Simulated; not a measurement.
Y on the Zr site + Y on the Zr site + O vacancy in metastable polar orthorhombic ZrO2

All values below come from PBE, PAW (plane waves to 420 eV). Cell and caveats: 96-site cell; 2×2×2 shifted k-points; start: the Zr site; Zr 3.47 Å away; O(1) 2.04 Å away; not converged in cell size; relaxed from one start, so a lower configuration may exist; flagged in the runs: a host whose relaxation on this sampling wasn't shown to rest.

Neighbours after relaxation, in Å: of the emptied site: Y 2.14, O 2.23, Zr 2.38, Zr 2.40, O 2.59, O 2.62, O 2.69; of the Y atom: O 2.20, O 2.22, O 2.23, O 2.26, O 2.26, O 2.35, O 3.05; of the Y atom: O 2.18, O 2.22, O 2.24, O 2.31, O 2.31, O 2.36, O 2.39.

The name describes the start; the neighbours show where the atoms ended.

| charge | moment (μB) | point group | largest move off a lattice site (Å) |
|---|---|---|---|
| 0 | not spin-polarised | C1 | 0.36 |

Point groups are those of the whole cell at tolerances of 0.03 and 0.1 Å ("near" where only the looser one holds); none is given for unsettled states.

Flagged in the runs: a host whose relaxation on this sampling wasn't shown to rest.
